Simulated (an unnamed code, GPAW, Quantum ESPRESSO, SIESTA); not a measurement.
**One structure in several programs: Li₂Mg (Cmcm, 6 atoms in the cell)**

Self-consistent single point.

```
Li2Mg
1.0
    1.64532    -7.42299     0.00000
    1.64532     7.42299     0.00000
    0.00000     0.00000     4.90307
Li Mg
4 2
Direct
  0.59219   0.40781   0.75000
  0.40781   0.59219   0.25000
  0.25318   0.74682   0.75000
  0.74682   0.25318   0.25000
  0.92304   0.07696   0.75000
  0.07696   0.92304   0.25000
```

Shared settings, as the unnamed code writes them: kpoints.mp_grid.grid = 4 4 3; scf.occupations.method = fermi_dirac; scf.occupations.width = 0.136 eV. Potentials and cutoffs stand in the table.

| code | model | pressure (GPa) | largest force (eV/Å) | cutoff |
|---|---|---|---|---|
| Quantum ESPRESSO | PBEsol, SSSP 1.1.2 efficiency (PBE) pseudopotentials | 0.07 | 0.114 | 40 Ry |
| unnamed code | PBEsol, PAW files made with PBE | 0.04 | 0.116 | default |
| GPAW | PBEsol, GPAW PAW datasets PBEsol (made by gpaw-setup) | 0.08 | 0.115 | 800 eV |
| SIESTA | GGA PBEsol, numerical atomic orbitals DZP, PseudoDojo PBEsol standard norm-conserving potentials (rewritten from UPF to PSML) | 0.47 | 0.118 | grid 350 Ry |

Size of the force on each atom (eV/Å): Sizes of forces hide their directions.

```json
[
 {"code": "Quantum ESPRESSO", "Li1": "0.014", "Li2": "0.014", "Li3": "0.001", "Li4": "0.001", "Mg5": "0.114", "Mg6": "0.114"},
 {"code": "unnamed code", "Li1": "0.014", "Li2": "0.014", "Li3": "0.000", "Li4": "0.000", "Mg5": "0.116", "Mg6": "0.116"},
 {"code": "GPAW", "Li1": "0.013", "Li2": "0.013", "Li3": "0.000", "Li4": "0.000", "Mg5": "0.115", "Mg6": "0.115"},
 {"code": "SIESTA", "Li1": "0.031", "Li2": "0.031", "Li3": "0.041", "Li4": "0.041", "Mg5": "0.118", "Mg6": "0.118"}
]
```

The spread over the programs that give each value: pressure within 0.43 GPa; largest force within 0.004 eV/Å.

SIESTA uses small atom-centred bases, whose incompleteness enters pressures, forces and empty levels differently from a plane-wave cutoff. The unnamed code's pressure is given at a fixed set of plane waves, as the other plane-wave codes print theirs.

On the base mesh (8 8 6) the same programs gave: the unnamed code pressure 0.09 GPa; Quantum ESPRESSO pressure 0.12 GPa; GPAW pressure 0.13 GPa; SIESTA pressure 0.53 GPa. The forces in the tables above are far from converged with the 4 4 3 mesh: on 8 8 6 the largest force falls to 0.041 eV/Å in the unnamed code and 0.055 eV/Å in SIESTA, and it is then on Li, not Mg. The programs' agreement on the largest force shows that they share the mesh error, not that the force is right.

The starting cell comes from a database of computed structures (which also holds hypothetical and non-ambient phases and stackings), without a prior relaxation at this level.

Keys are those of the unnamed code.
